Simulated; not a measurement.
## Band offsets of CdSe against ZnTe

Offsets in eV, CdSe less ZnTe, by the potential line-up in superlattices of n layers of ZnTe and m of CdSe; cells without a usable line-up are left out; on (001), "left-anion" has Cd–Te bonds at both interfaces, "left-cation" Zn–Se bonds at both, and "plain" one interface of each; lattices are PBE's; HSE06 edges stand on the PBE line-up; where a layer carries a field, the mean of both interfaces. Materials are held in the type named, stable or not.

These are PBE (plane waves to 420 eV, PAW) values and carry that method's errors. Scalar-relativistic, without spin–orbit coupling; with elements this heavy it can move edges by tenths of an eV.

```json
[
 {"type and plane": "(1) zinc blende (001)", "in-plane lattice": "GaSb", "n/m": "6/6", "interfaces": "left-anion", "ΔEv PBE": "-0.51", "ΔEc PBE": "-1.05", "ΔEv HSE06": "–", "ΔEc HSE06": "–"},
 {"type and plane": "(2) zinc blende (001)", "in-plane lattice": "GaSb", "n/m": "6/6", "interfaces": "left-cation", "ΔEv PBE": "-0.44", "ΔEc PBE": "-0.98", "ΔEv HSE06": "–", "ΔEc HSE06": "–"},
 {"type and plane": "(3) zinc blende (001)", "in-plane lattice": "GaSb", "n/m": "6/6", "interfaces": "plain", "ΔEv PBE": "-0.47", "ΔEc PBE": "-1.01", "ΔEv HSE06": "–", "ΔEc HSE06": "–"},
 {"type and plane": "(4) zinc blende (001)", "in-plane lattice": "InP -1 %", "n/m": "6/6", "interfaces": "plain", "ΔEv PBE": "-0.61", "ΔEc PBE": "-1.32", "ΔEv HSE06": "–", "ΔEc HSE06": "–"},
 {"type and plane": "(5) zinc blende (001)", "in-plane lattice": "InP", "n/m": "6/6", "interfaces": "left-anion", "ΔEv PBE": "-0.60", "ΔEc PBE": "-1.28", "ΔEv HSE06": "–", "ΔEc HSE06": "–"},
 {"type and plane": "(6) zinc blende (001)", "in-plane lattice": "InP", "n/m": "6/6", "interfaces": "left-cation", "ΔEv PBE": "-0.57", "ΔEc PBE": "-1.25", "ΔEv HSE06": "–", "ΔEc HSE06": "–"},
 {"type and plane": "(7) zinc blende (001)", "in-plane lattice": "InP", "n/m": "6/6", "interfaces": "plain", "ΔEv PBE": "-0.58", "ΔEc PBE": "-1.26", "ΔEv HSE06": "–", "ΔEc HSE06": "–"},
 {"type and plane": "(8) zinc blende (110)", "in-plane lattice": "GaSb", "n/m": "5/5", "interfaces": "plain", "ΔEv PBE": "-0.52", "ΔEc PBE": "-1.05", "ΔEv HSE06": "–", "ΔEc HSE06": "–"},
 {"type and plane": "(9) zinc blende (111)", "in-plane lattice": "ZnTe", "n/m": "4/5", "interfaces": "plain", "ΔEv PBE": "-0.44", "ΔEc PBE": "-1.02", "ΔEv HSE06": "–", "ΔEc HSE06": "–"}
]
```
